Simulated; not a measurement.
MnP, pressure series

Base system: MnP (space group Pnma, No. 62; a = 5.143 Å, b = 3.072 Å, c = 5.795 Å; ferromagnetic).

Cell and atoms are relaxed at each pressure. Up to 1.5 GPa the runs stay in a high-moment state; at 3 and 5 GPa they fall to a low-moment one. At this level the low-moment cell found at 3 GPa is already lower in energy than the base, before the PV term, so the high-moment rows are metastable and the drop in moment doesn't mark a transition pressure.

All numbers come from plane-wave PAW DFT at the PBEsol level (unnamed code 420 eV), no spin-orbit coupling.

Notes on the quantities. enthalpy: H = E + PV relative to the base's energy.

```csv
variant,largest site moment,enthalpy,shortest interatomic distance
base,1.24 μB,–,2.241 Å
pressure 0.3 GPa,1.23 μB,+0.02 eV/atom,2.241 Å
pressure 0.7 GPa,1.22 μB,+0.05 eV/atom,2.240 Å
pressure 1.5 GPa,?,+0.11 eV/atom,?
pressure 3 GPa,0.48 μB,+0.20 eV/atom,2.240 Å
pressure 5 GPa,0.40 μB,+0.34 eV/atom,2.234 Å
```

**Question.** Some entries are withheld; estimate them.

**Answer.** 
- pressure 1.5 GPa, largest site moment: 1.18 μB
- pressure 1.5 GPa, shortest interatomic distance: 2.238 Å

The magnetic state is the one reached from the starting moments; the real material's order can differ, and small cells can't hold many antiferromagnetic ones. Load acts through the strain it causes; cell and atoms are relaxed under it. No phonon test of stability was made. Competing high-pressure phases were not computed. The starting moments of 1.4 μB per Mn were not kept at 3 and 5 GPa.
